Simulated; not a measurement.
Fault energy of cubic ZnSe on sliding a {111} shuffle plane along <110>

Cell of 6 layers at fixed height, atoms free along the normal alone. Materials are held in the type named, stable or not.

Level of theory: PBE (plane waves to 420 eV, PAW). Scalar-relativistic, without spin–orbit coupling; PBE gaps are too small against experiment.

```csv
slide (a/2<110>),γ (mJ/m²)
0.1,49
0.2,196
0.3,429
0.4,677
```
